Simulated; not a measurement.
LiH (rock salt), cut as (110) film, 2 layers, bare; geometry relaxed with PBE. The relaxation kept the symmetry of its start, so a lower minimum of less symmetry isn't excluded. The in-plane lattice is held at the bulk value. The smallest surface cell admits no reconstruction. With PBE the gap on the k-mesh of the run is 3.31 eV. k-points: Γ-centred 7×9×1 mesh; occupations: Fermi-Dirac, 0.020 eV; spin polarisation not allowed. No spin-orbit coupling.

Task: What gap does the program with HSE06 give on the same geometry and mesh?

Result: 4.27 eV, wider by 0.96 eV.
